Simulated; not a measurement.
InAs (zinc blende), {110} plane, cut in the gap of 2.19 Å between AsIn and AsIn layers, slip along 1/2<110>. One fault in a tilted cell, atoms relaxed along the normal alone, height held. The relaxation kept the symmetry of its start, so a lower minimum of less symmetry isn't excluded. Γ-centred 4×6×2 mesh, Fermi-Dirac smearing of 0.05 eV. On the geometry relaxed with PBE (plane waves, PAW), PBE's highest fault energy of the shifts 1/6, 1/3, 1/2 and 2/3 is 0.90 J/m². No spin-orbit coupling.

**Question.** What does r2SCAN give on the same geometry, and which way does PBE differ? What does the single point cost against one with a GGA (PBEsol)?

**Answer.** 1.07 J/m²: PBE lies below it by 16 %. The others differ from it by -7 % (LDA), -12 % (PBEsol). A single point costs roughly 2 times PBEsol's, part of it from the higher plane-wave cutoff (500 eV against 420 eV). r2SCAN is a yardstick, not the exact value, and runs at PBE's lattice, where the bulk stands at -3.9 GPa in LDA, -2.4 GPa in PBEsol, -1.9 GPa in r2SCAN.
